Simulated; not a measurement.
A junction of AlAs and InP (zinc blende or diamond type) with the (110) plane, the lattice of AlAs, plain interfaces has a valence offset of +0.38 eV and a conduction offset of -0.54 eV (InP less AlAs; cell of 7/7 layers).

Plane-wave PAW runs of the program at 420 eV without spin–orbit coupling: superlattices relaxed at PBE give the line-up of the potential, and HSE06 the edges of the strained bulks, on coarser meshes and at the points of PBE's edges. Conduction edges are the lowest valleys, and lattices are PBE's, which mostly lie over measured ones. Materials are held in the type named, stable or not, and perovskites are cubic and untilted by symmetry.

The pair is picked from cases where an offset moves by 0.05 eV or more; larger jumps than 0.2 eV per 1 % of strain, or 0.6 eV, are left out as doubtful line-ups.

Task: How do they change on going to the lattice of InP, all else kept?

Result: The valence offset moves by -0.47 eV to -0.09 eV, and the conduction offset moves by -0.14 eV to -0.68 eV; the alignment goes from straddling to staggered or broken.
